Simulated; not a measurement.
A structure of fcc Pd (0 0 1) on anatase TiO2 (0 0 1) (film strained to the substrate, started from cuts of the bulks and a machine-learned relaxation; slabs Ti7O16 and Pd12, which can lie off the formulas) off equilibrium:

```
CELL_PARAMETERS angstrom
      3.79876     0.00000     0.00537
      0.00000     3.79876    -0.00873
      1.94545    -1.34096    32.38661
ATOMIC_POSITIONS crystal
  Ti 0.44522 0.02318 0.08960
  Ti 0.84352 0.10625 0.31538
  O  0.54320 0.94875 0.02449
  O  0.48563 0.53066 0.10345
  O  0.99346 0.03522 0.08106
  O  0.43036 0.04727 0.15236
  Ti 0.89054 0.57859 0.23937
  Ti 0.43798 0.55029 0.16358
  O  0.92267 0.55686 0.17812
  O  0.88092 0.08402 0.25343
  O  0.39652 0.57425 0.22697
  O  0.85266 0.60201 0.30202
  Ti 0.30586 0.13598 0.39139
  O  0.33914 0.11178 0.32874
  O  0.30029 0.63991 0.40371
  O  0.81401 0.12897 0.37730
  O  0.28146 0.15828 0.45268
  Ti 0.73828 0.65544 0.54123
  Ti 0.27820 0.67177 0.46713
  O  0.76846 0.66073 0.47835
  O  0.71216 0.20146 0.54938
  O  0.24125 0.69957 0.52721
  O  0.78852 0.73904 0.60586
  Pd 0.04075 0.56119 0.71642
  Pd 0.54222 0.05987 0.71615
  Pd 0.54443 0.50800 0.65379
  Pd 0.07468 0.02963 0.64347
  Pd 0.97473 0.61890 0.84812
  Pd 0.47462 0.11902 0.84842
  Pd 0.51039 0.58897 0.78218
  Pd 0.01017 0.08921 0.78251
  Pd 0.88567 0.67527 0.98713
  Pd 0.36743 0.19710 0.97692
  Pd 0.43390 0.64628 0.91462
  Pd 0.93241 0.14513 0.91402
```

Level of theory: PBE (plane waves to 420 eV, PAW). Scalar-relativistic, without spin–orbit coupling; the runs are not spin-polarised. Its k-point mesh 8×8×1, Fermi–Dirac width 0.05 eV.

Question: What forces act on the atoms (eV/Å, in the order given), and what is the pressure?

Answer: 
```
atom      Fx      Fy      Fz
----  ------  ------  ------
Ti1    0.350   0.020   0.569
Ti2    0.022   0.004  -0.003
O3    -0.164   0.122  -0.395
O4    -0.083  -0.008  -0.429
O5    -0.127  -0.077  -0.258
O6    -0.065   0.002  -0.294
Ti7   -0.004   0.005   0.325
Ti8    0.004   0.028   0.607
O9     0.025  -0.007  -0.234
O10    0.022  -0.006  -0.138
O11    0.029  -0.004  -0.149
O12    0.014  -0.004   0.020
Ti13   0.003  -0.010  -0.328
O14    0.000   0.010  -0.022
O15    0.007   0.033   0.155
O16   -0.002   0.016   0.149
O17    0.016   0.008   0.202
Ti18   0.000   0.352  -0.608
Ti19  -0.056  -0.005  -0.587
O20    0.014  -0.075   0.309
O21    0.042  -0.091   0.289
O22    0.041  -0.107   0.452
O23   -0.103  -0.228   0.404
Pd24  -0.015  -0.115   0.075
Pd25  -0.153  -0.030   0.078
Pd26   0.514   0.417  -0.497
Pd27  -0.310  -0.159   0.386
Pd28  -0.037   0.007   0.050
Pd29   0.008  -0.043   0.048
Pd30   0.008   0.048  -0.058
Pd31  -0.028  -0.021  -0.048
Pd32  -0.205   0.261  -0.344
Pd33   0.420  -0.458   0.407
Pd34  -0.141  -0.008  -0.052
Pd35  -0.045   0.125  -0.078
```

Pressure: -0.63 GPa.
